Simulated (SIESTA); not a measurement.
Band structure of TiTe₂ (P1, 3 atoms in the cell).

```
TiTe2
1.0
    3.82421     0.00000     0.00000
   -1.91210     3.31186     0.00000
    0.00000     0.00000     6.71825
Ti Te
1 2
Direct
  0.99591   0.00086   0.99983
  0.66878   0.33080   0.74998
  0.33531   0.66834   0.25019
```

Method of the run: GGA PBE, numerical atomic orbitals TZP, PseudoDojo PBE standard norm-conserving potentials (rewritten from UPF to PSML) run with SIESTA 5.4.2.

Settings: XC.functional = GGA; XC.authors = PBE; potentials = PseudoDojo PBE standard; PAO.BasisSize = TZP; PAO.EnergyShift = 0.005 Ry; MeshCutoff = 350 Ry; kgrid.MonkhorstPack = 6 6 3; OccupationFunction = MP; OccupationMPOrder = 0; ElectronicTemperature = 1578.21 K; MaxSCFIterations = 150; SCF.Mixer.Method = Broyden; SCF.Mixer.Weight = 0.25; SCF.Mixer.History = 8.

The starting cell comes from a database of computed structures (which also holds hypothetical and non-ambient phases and stackings), without a prior relaxation at this level. Its atoms were displaced at random from the sites of space group no. 164. Spin-orbit coupling is off. Spin polarisation is off, so a magnetic state, if there is one, cannot be reached. Values carry the incompleteness of an atom-centred basis.

Levels in eV from the Fermi level, bands 19 to 24:
| point | 19 | 20 | 21 | 22 | 23 | 24 |
|---|---|---|---|---|---|---|
| Γ | -1.79 | 0.28 | 0.31 | 0.32 | 0.40 | 0.91 |
| M | -2.46 | -2.34 | -1.87 | -1.09 | 0.04 | 1.01 |
| K | -3.57 | -2.40 | -2.25 | -2.23 | 0.84 | 1.28 |
| A | -1.76 | -1.75 | 0.30 | 0.31 | 0.73 | 0.75 |
| L | -2.35 | -2.03 | -1.12 | -0.78 | -0.19 | 1.01 |
| H | -3.75 | -2.96 | -1.75 | -1.74 | 0.84 | 0.97 |

Bands cross the Fermi level along this path, so the cell is metallic at this level.

Higher empty bands are left out: an atom-centred basis made for the valence describes them poorly.
